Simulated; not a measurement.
A 81-atom cell of Na interstitial in orthorhombic CsPbBr3, charge +1, off equilibrium (a step of a relaxation). These are PBE, PAW (plane waves to 420 eV) values and carry that method's errors. 1×2×1 shifted k-points, no spin polarisation. The relaxation began from host sites, with small random moves. Other starts of this defect can end lower.

```
81
Lattice="17.062 0.000 0.000 0.000 11.893 0.000 0.000 0.000 16.525" Properties=species:S:1:pos:R:3 pbc="T T T"
Cs     0.471     2.961     8.138
Cs     3.449     9.034     3.809
Cs     4.739     2.940     4.240
Cs     8.025     8.933     0.090
Pb    -0.029     0.011     4.127
Pb    -0.021     5.937     4.126
Pb     4.256     0.007    -0.006
Pb     4.256     5.950     0.005
Br     0.036     8.928     4.718
Br     1.733     6.399     1.668
Br     1.723    11.457     1.657
Br     2.523     0.432     5.801
Br     2.573     5.535     5.798
Br     4.166     2.974     0.588
Br     4.431     8.884     7.546
Br     5.982     6.451     2.605
Br     6.001    11.400     2.503
Br     6.792     0.388     6.595
Br     6.830     5.490     6.597
Br     8.419     2.951     3.507
Cs     0.497     2.973    16.393
Cs     3.765     8.920    12.304
Cs     4.774     2.971    12.555
Cs     8.140     9.013     8.606
Pb    -0.004     0.002    12.402
Pb    -0.011     5.946    12.416
Pb     4.252     0.024     8.275
Pb     4.183     5.869     8.347
Br     0.108     8.915    12.969
Br     1.750     6.412     9.920
Br     1.766    11.422     9.918
Br     2.522     0.453    14.073
Br     2.527     5.503    14.088
Br     4.153     2.950     8.864
Br     4.370     8.916    15.973
Br     6.012     6.409    10.714
Br     6.000    11.436    10.713
Br     6.778     0.451    14.862
Br     6.783     5.510    14.879
Br     8.417     2.979    11.811
Cs     9.070     2.947     8.166
Cs    12.357     8.924     3.999
Cs    13.314     2.960     4.259
Cs    16.548     8.923     0.119
Pb     8.557     0.045     4.100
Pb     8.680     5.841     4.032
Pb    12.805    -0.003    -0.011
Pb    12.827     5.932    -0.026
Br     8.672     8.884     4.734
Br    10.282     6.406     1.642
Br    10.267    11.429     1.676
Br    11.042     0.434     5.792
Br    11.063     5.481     5.787
Br    12.691     2.972     0.583
Br    12.883     8.915     7.678
Br    14.554     6.389     2.463
Br    14.540    11.446     2.456
Br    15.316     0.448     6.594
Br    15.318     5.492     6.596
Br    16.966     2.982     3.552
Cs     9.041     2.967    16.352
Cs    12.308     8.920    12.274
Cs    13.302     2.971    12.522
Cs    16.526     8.934     8.399
Pb     8.537     0.011    12.417
Pb     8.538     5.942    12.403
Pb    12.813     0.003     8.271
Pb    12.817     5.948     8.279
Br     8.637     8.926    12.950
Br    10.281     6.389     9.938
Br    10.307    11.472     9.964
Br    11.049     0.448    14.059
Br    11.057     5.497    14.064
Br    12.697     2.971     8.835
Br    12.895     8.915    15.957
Br    14.547     6.392    10.732
Br    14.545    11.448    10.726
Br    15.319     0.444    14.854
Br    15.328     5.486    14.852
Br    16.962     2.973    11.813
Na     6.237     7.997     5.636
```

### Question
Which atoms (counted from 1) feel the largest forces, and how much energy is released by the end of this relaxation?

### Answer

| atom | Fx | Fy | Fz | size (eV/Å) |
|---|---|---|---|---|
| Na81 | -0.08 | -0.05 | -0.21 | 0.23 |
| Cs2 | -0.12 | 0.05 | -0.16 | 0.20 |
| Br16 | -0.01 | 0.10 | 0.12 | 0.16 |
| Cs24 | 0.06 | 0.02 | 0.13 | 0.14 |
Relaxation lowers the energy by 0.19 eV.
